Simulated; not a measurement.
## CsBr: response to strain

Base system: CsBr in the CsCl type structure (space group Pm-3m, No. 221).

```
CELL_PARAMETERS angstrom
      4.38897     0.00000     0.00000
      0.00000     4.38897     0.00000
      0.00000     0.00000     4.38897
ATOMIC_POSITIONS crystal
  Cs 0.00000 0.00000 0.00000
  Br 0.50000 0.50000 0.50000
```

Cartesian axes are those of the cell as printed.

Strains are applied to the cell and any free atomic positions relax; under biaxial strain the out-of-plane vector relaxes too.

The values are results of Kohn–Sham DFT with the PBE functional, run with PAW and 420 eV plane waves, spin-orbit coupling left out, not measurements.

Candidates:
(a) uniaxial strain ε_xx = +1.63 %
(b) biaxial strain +2.95 %, plane normal [110], relaxed out of plane
(c) biaxial strain +3.08 %, plane normal [001], relaxed out of plane

Base values:

```
Property    Value
--------  -------
Band gap  4.26 eV
```

Order them by band gap, lowest first.

(c) biaxial strain +3.08 %, plane normal [001], relaxed out of plane (3.97 eV), (b) biaxial strain +2.95 %, plane normal [110], relaxed out of plane (4.10 eV), (a) uniaxial strain ε_xx = +1.63 % (4.18 eV)

Stability against distortions was not tested.
